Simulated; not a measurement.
**TiTe2: point defects**

Start from a 9-atom supercell of TiTe$_{2}$ in the CdI2 type structure (space group P-3m1, No. 164; layered, stacked along the Cartesian z axis) at its relaxed geometry.

```
TiTe2
1.0
    5.42663    -3.13307     0.00000
    0.00000     6.26613     0.00000
   -1.80888    -3.13307     6.22483
Ti Te
3 6
Cartesian
  0.00000   0.00000   0.00000
  3.61775   0.00000   0.00000
  1.80888   3.13307   0.00000
  0.00000   2.08871   1.72979
  3.61775   2.08871   1.72979
  1.80888  -1.04436   1.72979
  1.80888   1.04436   4.49504
  0.00000  -2.08871   4.49504
  3.61775  -2.08871   4.49504
```

One neutral defect a cell, atoms relaxed at fixed cell.

Computed with PBEsol-D3(BJ) (plane waves to 420 eV, PAW, no SOC).

```tsv
case	largest displacement of a host atom from its site in the perfect cell	pressure
perfect supercell	–	0.0 GPa
Ti interstitial (started 2.50 Å from the nearest host atom), symmetric start	0.14 Å	5.4 GPa
Ti on a Te site (antisite)	0.09 Å	-2.6 GPa
Se on a Te site	0.07 Å	-1.4 GPa
Te vacancy, symmetric start	0.26 Å	0.8 GPa
Te on a Ti site (antisite), symmetric start	0.18 Å	6.7 GPa
```

The cell is small, so the values are those of an ordered compound at a high defect concentration; dilute-limit values will differ. Defects with a symmetric start kept the site's symmetry and may sit on a saddle; the others started slightly shaken. The final runs are not spin-polarised. The Ti atom put on a Te site did not stay there: it moved far off the site, towards the gap between the layers, which the displacements of the host atoms don't show.

The program is a first-principles code.
